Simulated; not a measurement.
Start of a relaxation of (InP)5/(AlAs)1 wurtzite (11-20) superlattice on AlAs (InP and AlAs held in this type, which need not be the stable form):

```
CELL_PARAMETERS angstrom
      6.99971     0.00000     0.00000
      0.00000     6.64291     0.00000
      0.00000     0.00000    12.80507
ATOMIC_POSITIONS crystal
  In 0.00000 0.00000 0.00000
  P  0.00000 0.37600 0.00000
  In 0.66667 0.50000 0.00000
  P  0.66667 0.87600 0.00000
  In 0.50000 0.00000 0.16843
  P  0.50000 0.37600 0.16843
  In 0.16667 0.50000 0.16843
  P  0.16667 0.87600 0.16843
  In 0.00000 0.00000 0.33687
  P  0.00000 0.37600 0.33687
  In 0.66667 0.50000 0.33687
  P  0.66667 0.87600 0.33687
  In 0.50000 0.00000 0.50530
  P  0.50000 0.37600 0.50530
  In 0.16667 0.50000 0.50530
  P  0.16667 0.87600 0.50530
  In 0.00000 0.00000 0.67373
  P  0.00000 0.37600 0.67373
  In 0.66667 0.50000 0.67373
  P  0.66667 0.87600 0.67373
  Al 0.50000 0.00000 0.83687
  As 0.50000 0.37600 0.83687
  Al 0.16667 0.50000 0.83687
  As 0.16667 0.87600 0.83687
```

Calculation: PBE (plane waves to 420 eV, PAW). No spin–orbit coupling. Its k-point mesh 4×4×2, Fermi–Dirac width 0.01 eV.

Held fixed: cell quantities a, b, angles; free forces relaxed under 0.02 eV/Å.

What does it relax into, and how much energy is released?

The energy falls by 0.804 eV, and the end has space group Pmc2_1, which the start had and the run cannot lower.

```
CELL_PARAMETERS angstrom
      6.99971     0.00000     0.00000
      0.00000     6.64291     0.00000
      0.00000     0.00000    12.83928
ATOMIC_POSITIONS crystal
  In 0.99778 0.00072 0.99999
  P  0.01421 0.38305 0.99443
  In 0.66889 0.50072 0.99999
  P  0.65245 0.88305 0.99443
  In 0.49606 0.00042 0.16597
  P  0.51436 0.38155 0.16892
  In 0.17060 0.50042 0.16597
  P  0.15231 0.88155 0.16892
  In 0.99520 0.00166 0.33687
  P  0.01486 0.38249 0.33687
  In 0.67147 0.50166 0.33687
  P  0.65181 0.88249 0.33687
  In 0.49606 0.00042 0.50777
  P  0.51436 0.38155 0.50481
  In 0.17060 0.50042 0.50777
  P  0.15231 0.88155 0.50481
  In 0.99778 0.00072 0.67375
  P  0.01421 0.38305 0.67930
  In 0.66889 0.50072 0.67375
  P  0.65245 0.88305 0.67930
  Al 0.50374 0.98626 0.83687
  As 0.48790 0.35411 0.83687
  Al 0.16293 0.48626 0.83687
  As 0.17877 0.85411 0.83687
```
